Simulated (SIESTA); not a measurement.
**Convergence of the real-space grid on La2O3 (P3m1, 5 atoms in the cell)**

```
La2O3
1.0
    1.97985    -3.42920     0.00000
    1.97985     3.42920     0.00000
    0.00000     0.00000     6.16065
La O
2 3
Direct
  0.33333   0.66667   0.25512
  0.66667   0.33333   0.75300
  0.00000   0.00000   0.00000
  0.33333   0.66667   0.64700
  0.66667   0.33333   0.35300
```

Base method: GGA PBE, numerical atomic orbitals DZP, PseudoDojo PBE standard norm-conserving potentials (rewritten from UPF to PSML) in SIESTA.

Base settings: XC.functional = GGA; XC.authors = PBE; potentials = PseudoDojo PBE standard; PAO.BasisSize = DZP; PAO.EnergyShift = 0.01 Ry; MeshCutoff = 400 Ry; kgrid.MonkhorstPack = 3 3 2; OccupationFunction = FD; ElectronicTemperature = 0.05 eV; MaxSCFIterations = 150.

Core times come from one kind of shared machine, to one figure; runs under 30 s give none.

**The cutoff of the real-space grid**

The k-point mesh stays at the base's, so the ladder's end is converged at best in this setting alone.

Only quantities that move along the ladder and can be compared are tabulated; the gap is left out on so coarse a mesh.

```csv
MeshCutoff,free energy less the last step's (meV/atom),pressure (GPa),largest difference of a force vector from the last step's (eV/Å),core time / last (rough)
140 Ry (168 Ry used),3.84,1.90,0.031,–
220 Ry (241 Ry used),2.10,1.97,0.011,0.3
360 Ry (376 Ry used),0.89,1.96,0.008,0.3
400 Ry (466 Ry used),0.35,1.95,0.006,0.6
480 Ry (542 Ry used),0.27,1.94,0.004,0.4
700 Ry (728 Ry used),0.00,1.98,0.000,1
```

Coarsest MeshCutoff that holds the free energy within 1 meV/atom of the last step, with all finer ones: 360 Ry (376 Ry used), at about 0.3 of the last step's time; the step before is off by 2.1 meV/atom.

Coarsest MeshCutoff that holds the pressure within 0.05 GPa: not settled: the last two steps still differ by 0.04 GPa, over half the tolerance, so the ladder does not show it.

**The same cutoff on a second set of steps, with the same potentials**

The k-point mesh stays at the base's, so the ladder's end is converged at best in this setting alone.

Only quantities that move along the ladder and can be compared are tabulated; the gap is left out on so coarse a mesh.

```csv
MeshCutoff,free energy less the last step's (meV/atom),largest difference of a force vector from the last step's (eV/Å),core time / last (rough)
180 Ry (182 Ry used),3.10,0.026,–
280 Ry (298 Ry used),1.56,0.010,0.4
600 Ry (671 Ry used),0.09,0.006,1
800 Ry (846 Ry used),0.00,0.000,1
```

Coarsest of these four steps that holds the free energy within 0.5 meV/atom of the last step, with all finer ones: 600 Ry (671 Ry used); the step before is off by 1.6 meV/atom.

On the base run: the starting cell has typed, rounded lattice constants, without a prior relaxation at this level. Its lattice was rescaled by up to half a per cent. One atom was moved a little off its site on purpose. Values carry the incompleteness of an atom-centred basis.
